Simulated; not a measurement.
HgTe under a change: biaxial strain +0.50 %, plane normal [001], relaxed out of plane

Base system: HgTe in the zinc blende structure (space group F-43m, No. 216; a = 6.573 Å). Axes: x, y, z lie along the cube axes.

Modification: biaxial strain +0.50 %, plane normal [001], relaxed out of plane (Cartesian); in-plane vectors clamped, the third vector and the atoms free.

Computed with an electronic-structure code, r2SCAN, PAW, cutoff 500 eV, no SOC. Settings: 12×12×12 k-points, 0.05 eV Fermi–Dirac smearing.

```csv
quantity,base,changed,shift
volume per atom,35.49 Å³,35.60 Å³,+0.11 Å³
space group,F-43m (No. 216),I-4m2 (No. 119),–
shortest interatomic distance,2.846 Å,2.849 Å,+0.003 Å
energy relative to the base (free energy F),0 meV/atom,+0.2 meV/atom,+0.2 meV/atom
"pressure (mean of the normal stresses, compression positive)",0.0 GPa,-0.1 GPa,-0.1 GPa
band gap,zero,zero,–
"valley order (the lowest conduction-band minima on the path, energy above the VBM, named in the base's zone)",–,Γ 0.04 eV; L along [1-1-1] 0.97 eV,–
out-of-plane strain (rough),–,-0.69 %,–
mean in-plane stress (compression positive) (rough),–,-0.2 GPa,–
```

Final structure (turned so that z lies along the plane normal):

```xyz
2
Lattice="4.6709 0.0000 0.0000 0.0000 4.6709 0.0000 2.3355 -2.3355 3.2636" Properties=species:S:1:pos:R:3 pbc="T T T"
Hg     0.0000     0.0000     0.0000
Te     4.6709     2.3355     1.6318
```

Cost of the whole job for the changed cell (relaxation, final SCF and bands): very roughly 4 core-minutes.

Without a gap, meshes like the base's 12×12×12 leave anisotropic stresses uncertain by several tenths of a GPa, and small strain energies with them. Spin-orbit coupling, missing from the scalar runs, can matter with Hg and Te. Whether these cells are dynamically stable was not tested. The final runs are not spin-polarised. Gaps under 0.05 eV, about the width of the smearing, are given as zero. The zero gap of unstrained HgTe is a property of the material: it is a semimetal in experiment too.
